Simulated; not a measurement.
A relaxation of the atoms of zinc-blende BP (F-43m, lowered to R3m at the start by moving one atom; 2 atoms in the cell) with the program.

Method: PBE (plane waves, PAW).

The change in words: one atom moved by 0.15 angstrom; relax: default → atoms; relax.f_tol: default → 0.1 eV/Å. Reference geometry:
```
CELL_PARAMETERS angstrom
      0.00000     2.28135     2.28135
      2.28135     0.00000     2.28135
      2.28135     2.28135     0.00000
ATOMIC_POSITIONS crystal
  B  0.00000 0.00000 0.00000
  P  0.25000 0.25000 0.25000
```

Reference input (self-consistent single point, DFT, PBE, plane waves, default PAW files): basis.ecutwfc = 420 eV; kpoints.mp_grid.grid = 9 9 9; hamiltonian.xc = pbe; hamiltonian.pseudopotentials = {kind: paw} (the program's default PAW files); scf.occupations.method = fermi_dirac; scf.occupations.width = 0.05 eV. This run's input differs from it in these lines:

```diff
@@ -6,3 +6,3 @@
   atoms:
-    - { symbol: B, position: [0.00000000, 0.00000000, 0.00000000] }
+    - { symbol: B, position: [0.01898100, 0.01898100, 0.01898100] }
     - { symbol: P, position: [0.25000000, 0.25000000, 0.25000000] }
@@ -17,2 +17,4 @@
   occupations: { method: fermi_dirac, width: 0.05 }
+relax:
+  f_tol: 0.1
 output:
```

Output (repeated stretches shortened):

```
   [... SCF lines of the steps left out ...]
relax step   1: F+E_penalty+E_count = -912.20092300 eV  Δ(F+E_penalty+E_count) = +0.000e0 eV  max|allowed force component| = 2.030e0 eV/Å  Δτ_max = 0.0000 Å  (6 SCF iters, dr2 threshold 1.00e-4 eV, accepted)
relax step   2: F+E_penalty+E_count = -912.37216602 eV  Δ(F+E_penalty+E_count) = -1.712e-1 eV  max|allowed force component| = 1.041e0 eV/Å  Δτ_max = 0.0325 Å  (4 SCF iters, dr2 threshold 1.00e-4 eV, accepted)
relax step   3: F+E_penalty+E_count = -912.44548268 eV  Δ(F+E_penalty+E_count) = -7.332e-2 eV  max|allowed force component| = 7.748e-3 eV/Å  Δτ_max = 0.0421 Å  (5 SCF iters, dr2 threshold 6.78e-5 eV, accepted)
relax step   4: F+E_penalty+E_count = -912.44548268 eV  Δ(F+E_penalty+E_count) = -6.599e-9 eV  max|allowed force component| = 7.763e-3 eV/Å  Δτ_max = 0.0000 Å  (2 SCF iters, accepted)
the relaxation is at rest under the 6 symmetry operations that the run kept from its start: a minimum is not shown …
Stability not checked: this state was not tested for a lower state beside it, because too few of the mixer's solves of this state at the end of the SCF gave a …
Free energy (F): -912.445483 eV
Internal energy: -912.445483 eV  (E = F + TS)
E sigma→0 (E₀):  -912.445483 eV
Entropy (-TS):   -0.000000 eV (-0.000 meV/atom)
Fermi energy:    9.666670 eV
--- Forces (eV/Å), atoms counted from 1 ---
  atom   1  B     -0.00776620    -0.00776620    -0.00776620
   [... lines left out ...]
--- Relaxed structure (4 steps of the walk, 4 accepted, 0 SCFs on fresh bases) ---
  F+E_penalty+E_count = -912.44548268 eV   max|allowed force component| = 7.763e-3 eV/Å
  atoms:
    - { symbol: B, position: [0.009536585823680438, 0.009536585823680435, 0.009536585823680437] }
    - { symbol: P, position: [0.2594444141763196, 0.2594444141763196, 0.2594444141763196] }
```

The run converged.  The full log also holds: “iter 5 did not close the SCF: its close was put off for the readings that it lacked (scf_convergence_deferred on its scf_iter line)”.

Summary of the result:
- Free energy E − TS (on the zero of these files) = -912.4455 eV
- Gap on the k-point mesh = 1.28 eV
- Pressure = -1.49 GPa
- Largest force (vector length) = 0.013 eV/Å
- Relaxation steps = 4

The starting cell has typed, rounded lattice constants, without a prior relaxation at this level. Its lattice was rescaled by up to half a per cent. For this run, on top of that: one atom moved by 0.15 angstrom. The relaxation keeps the symmetry of its start, so its end need not be a minimum. The program's pressure includes its estimate of the finite-basis (Pulay) stress.

Keys are those of the program.
